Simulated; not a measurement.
**SbTeI (C2/m, No. 12; cell taken from a computed entry)**

The numbers are results of r²SCAN+SOC (plane waves, PAW), not measurements.

Run with plane-wave cutoff 560 eV, 10×10×6 k mesh (along the axes of the cell as run), Fermi–Dirac smearing 0.01 eV, PAW data made under PBE.

Cell: relaxed with PBEsol: a = 13.766 Å, b = 4.206 Å, c = 9.163 Å, α = γ = 90.00°, β = 128.96°.

```yaml
band_gap: 0.79 eV (indirect)
smallest_direct_gap_on_the_k_points_sampled: 1.11 eV
direct gap at Γ: 1.55 eV
```

Note: cell and atoms aren't relaxed at this level (largest force component 0.14 eV/Å, pressure 2.0 GPa); this cell isn't known to be the ambient phase, and symmetry holds it in the calculation.

Computed values are for the static lattice.

It cost very roughly 110 core-minutes of CPU time.

The program is a code for electronic structure.
